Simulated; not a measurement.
Consider PtS₂ in the CdI2 type structure (space group P-3m1, No. 164; a = 3.5593 Å, c = 4.3847 Å; layered).

The values are results of PBEsol-D3(BJ), scalar-relativistic without spin-orbit coupling, not measurements. At this level the layers of PtS₂ are pulled much too close together: c and c/a come out far below those of the real crystal, so changes in c/a hold only for this level.

For the base:

```
Item                   Value
-------------------  -------
Lattice parameter a  3.559 Å
c/a ratio              1.232
```

It is then changed as follows: P takes the place of S on all its sites, then cell and atoms are relaxed.

Tabulated Pauling electronegativity and covalent radius: S 2.58, 1.05 Å; P 2.19, 1.07 Å.

Task: How does this affect the lattice parameter a?

Result: The lattice parameter a drops by 0.263 Å, from 3.559 Å to 3.296 Å.

Task: Predict the new c/a ratio.

Result: The c/a ratio rises by 0.133 (1.232 → 1.365).

Stability against distortions was not tested. PtP2 in this structure is a hypothetical phase, not in the database extracts checked. It is no longer layered: each P atom has three P neighbours at 2.39 Å across the former gap between the layers. All final runs are without spin polarisation.
